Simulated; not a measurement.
Response to strain in MgSe

Start from MgSe in the wurtzite structure (space group P6_3mc, No. 186; a = 4.2228 Å, c = 6.8153 Å; a cell from a computed database, its experimental status unchecked). Axes: x lies along a and z along c of the hexagonal cell.

Strains are applied to the cell and any free atomic positions relax; under biaxial strain the out-of-plane vector relaxes too.

All numbers come from r2SCAN, spin-orbit coupling left out, earlier PAW set.

Notes on the quantities. energy relative to the base: free energy F; pressure: mean of the normal stresses, compression positive.

```json
[
 {"variant": "base", "band gap": "3.35 eV", "energy relative to the base": "0 meV/atom", "pressure": "0.00 GPa", "shortest interatomic distance": "2.574 Å", "space group": "P6_3mc (No. 186)"},
 {"variant": "biaxial strain +0.41 %, plane normal [001], relaxed out of plane", "band gap": "3.30 eV", "energy relative to the base": "–", "pressure": "-0.23 GPa", "shortest interatomic distance": "2.579 Å", "space group": "P6_3mc (No. 186)"},
 {"variant": "biaxial strain +4.34 %, plane normal [001], relaxed out of plane", "band gap": "___", "energy relative to the base": "–", "pressure": "___", "shortest interatomic distance": "___", "space group": "P6_3mc (No. 186)"},
 {"variant": "isotropic strain −4.66 %", "band gap": "4.06 eV", "energy relative to the base": "+92 meV/atom", "pressure": "9.46 GPa", "shortest interatomic distance": "2.454 Å", "space group": "P6_3mc (No. 186)"},
 {"variant": "isotropic strain −1.58 %", "band gap": "3.58 eV", "energy relative to the base": "+9.6 meV/atom", "pressure": "2.60 GPa", "shortest interatomic distance": "2.534 Å", "space group": "P6_3mc (No. 186)"},
 {"variant": "uniaxial strain ε_yy = +3.43 %", "band gap": "3.13 eV", "energy relative to the base": "+7.1 meV/atom", "pressure": "-1.60 GPa", "shortest interatomic distance": "2.603 Å", "space group": "Cmc2_1 (No. 36)"},
 {"variant": "uniaxial strain ε_zz = −0.65 %", "band gap": "3.36 eV", "energy relative to the base": "+0.3 meV/atom", "pressure": "0.32 GPa", "shortest interatomic distance": "2.570 Å", "space group": "P6_3mc (No. 186)"},
 {"variant": "uniaxial strain ε_zz = −0.52 %", "band gap": "3.36 eV", "energy relative to the base": "+0.2 meV/atom", "pressure": "0.25 GPa", "shortest interatomic distance": "2.571 Å", "space group": "P6_3mc (No. 186)"},
 {"variant": "tensor shear ε_xz = −0.27 %", "band gap": "3.35 eV", "energy relative to the base": "0.0 meV/atom", "pressure": "0.00 GPa", "shortest interatomic distance": "2.573 Å", "space group": "Cc (No. 9)"},
 {"variant": "tensor shear ε_yz = −2.62 %", "band gap": "3.25 eV", "energy relative to the base": "+3.6 meV/atom", "pressure": "-0.02 GPa", "shortest interatomic distance": "2.568 Å", "space group": "Cm (No. 8)"}
]
```

Question: Complete the table.

Answer: 
- biaxial strain +4.34 %, plane normal [001], relaxed out of plane, band gap: 2.83 eV
- biaxial strain +4.34 %, plane normal [001], relaxed out of plane, pressure: -2.11 GPa
- biaxial strain +4.34 %, plane normal [001], relaxed out of plane, shortest interatomic distance: 2.593 Å

No phonon test of stability was made. This is not the structure that MgSe has at room temperature and ambient pressure.
